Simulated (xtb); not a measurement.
xtb 6.7.1, GFN2-xTB: Ca(OMe)(hfac)(dme), 36 atoms. The geometry is a generated start, not checked to be a minimum at this level.

```
Property                  Result
-----------------  -------------
run flags                 --grad
method                  GFN2-xTB
--acc                1 (default)
--etemp (K)        300 (default)
basis functions              108
valence electrons            128
```

One run each on 1 thread. Values of broydamp tried: 0.02, 0.05, 0.1, 0.2, 0.4 (default), 0.6, 0.8, 1.

Task: Which value of broydamp needs the fewest SCC iterations, and what happens away from it?

Result: Fewest SCC iterations, within one of each other: 0.4 (default) with 12, 0.6 with 13. The count rises to 22 at 0.02. All converge to one solution.

```csv
broydamp,SCC iterations,end
0.02,22,same solution
0.05,19,same solution
0.1,16,same solution
0.2,14,same solution
0.4 (default),12,same solution
0.6,13,same solution
0.8,18,same solution
1,19,same solution
```
